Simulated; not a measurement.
Electronic density of states of amorphous In24O37Be, density 6.52 g/cm³, on a 2×2×2 Γ-centred mesh with a Gaussian width of 0.1 eV; energies count from the Fermi level, whose place inside the gap is arbitrary. Cell and mesh are small, so fine structure isn't converged. Calculation: PBE, scalar-relativistic without spin-orbit coupling (plane waves to 420 eV, PAW). Sampling: a 2×2×2 Γ-centred mesh; Fermi-Dirac width 0.02 eV; no spin polarisation. At PBE the levels at the filled edge of the gap are localised (band-tail or defect states), and the nearest spread-out levels lie 0.8 eV apart at the zone centre. That spacing is a value of this small cell.

Preparation: random packing, a CHGNet melt and quench, and a DFT relaxation. O atoms were pushed apart under 1.9 Å during the dynamics, to hinder bonds among them. The hot cell started wider than the set density and was brought back towards it in steps. It is the lowest in DFT energy of 2 quenches. It is a model cell: composition and starting density were chosen by hand, and all elements were melted together. No dispersion term was used. Its density started from a set value of 6.42 and ended at 6.52 g/cm³. Cooling (nominally 280 K/ps over its main leg) ran many orders faster than in experiment, which tends to leave more defects and strain. A cell of this size samples the disorder only roughly. Volume and shape were free in the relaxation.

```csv
E - EF (eV),states/(eV atom)
-12.00,0.70
-11.90,0.61
-11.80,0.42
-11.70,0.26
-11.60,0.16
-11.50,0.05
-11.40,0.00
-11.30,0.00
-11.20,0.00
-11.10,0.00
-11.00,0.00
-10.90,0.00
-10.80,0.00
-10.70,0.00
-10.60,0.00
-10.50,0.00
-10.40,0.00
-10.30,0.00
-10.20,0.00
-10.10,0.00
-10.00,0.00
-9.90,0.00
-9.80,0.00
-9.70,0.00
-9.60,0.00
-9.50,0.00
-9.40,0.00
-9.30,0.00
-9.20,0.00
-9.10,0.00
-9.00,0.00
-8.90,0.00
-8.80,0.00
-8.70,0.00
-8.60,0.00
-8.50,0.00
-8.40,0.00
-8.30,0.00
-8.20,0.00
-8.10,0.00
-8.00,0.00
-7.90,0.00
-7.80,0.00
-7.70,0.00
-7.60,0.00
-7.50,0.00
-7.40,0.00
-7.30,0.00
-7.20,0.00
-7.10,0.00
-7.00,0.00
-6.90,0.00
-6.80,0.00
-6.70,0.00
-6.60,0.00
-6.50,0.00
-6.40,0.00
-6.30,0.00
-6.20,0.00
-6.10,0.04
-6.00,0.17
-5.90,0.30
-5.80,0.41
-5.70,0.50
-5.60,0.52
-5.50,0.47
-5.40,0.45
-5.30,0.45
-5.20,0.45
-5.10,0.50
-5.00,0.52
-4.90,0.45
-4.80,0.41
-4.70,0.35
-4.60,0.28
-4.50,0.28
-4.40,0.27
-4.30,0.32
-4.20,0.37
-4.10,0.46
-4.00,0.49
-3.90,0.51
-3.80,0.59
-3.70,0.62
-3.60,0.61
-3.50,0.55
-3.40,0.53
-3.30,0.62
-3.20,0.67
-3.10,0.60
-3.00,0.63
-2.90,0.70
-2.80,0.66
-2.70,0.68
-2.60,0.74
-2.50,0.76
-2.40,0.76
-2.30,0.74
-2.20,0.73
-2.10,0.75
-2.00,0.80
-1.90,0.86
-1.80,0.88
-1.70,0.85
-1.60,0.91
-1.50,0.97
-1.40,0.95
-1.30,0.94
-1.20,0.98
-1.10,1.05
-1.00,1.01
-0.90,0.95
-0.80,0.92
-0.70,0.82
-0.60,0.61
-0.50,0.47
-0.40,0.41
-0.30,0.23
-0.20,0.19
-0.10,0.09
0.00,0.01
0.10,0.02
0.20,0.02
0.30,0.00
0.40,0.00
0.50,0.00
0.60,0.00
0.70,0.00
0.80,0.00
0.90,0.00
1.00,0.00
1.10,0.00
1.20,0.00
1.30,0.02
1.40,0.06
1.50,0.07
1.60,0.06
1.70,0.03
1.80,0.00
1.90,0.01
2.00,0.04
2.10,0.10
2.20,0.11
2.30,0.07
2.40,0.06
2.50,0.09
2.60,0.07
2.70,0.05
2.80,0.06
2.90,0.07
3.00,0.05
3.10,0.05
3.20,0.06
3.30,0.10
3.40,0.17
3.50,0.20
3.60,0.23
3.70,0.25
3.80,0.25
3.90,0.25
4.00,0.26
4.10,0.29
4.20,0.26
4.30,0.26
4.40,0.29
4.50,0.35
4.60,0.39
4.70,0.40
4.80,0.40
4.90,0.36
5.00,0.37
5.10,0.39
5.20,0.34
5.30,0.31
5.40,0.28
5.50,0.16
5.60,0.13
5.70,0.20
5.80,0.22
5.90,0.19
6.00,0.20
6.10,0.22
6.20,0.24
6.30,0.28
6.40,0.25
6.50,0.25
6.60,0.31
6.70,0.36
6.80,0.34
6.90,0.30
7.00,0.36
7.10,0.33
7.20,0.29
7.30,0.34
7.40,0.33
7.50,0.32
```

The level gap on this mesh is 0.30 eV; the broadening fills part of it in the curve. The gap lies around the Fermi level, and the small bump at 0.10 to 0.20 eV is the bottom of the conduction band, a single level at the zone centre. The zeros from 0.30 to 1.20 eV are not a gap: the band rises steeply through this range, and the mesh has no point between the zone centre and the zone boundary. That empty stretch and the separate peaks just above it are artefacts of the coarse mesh; a dense mesh would give a continuous conduction-band onset.
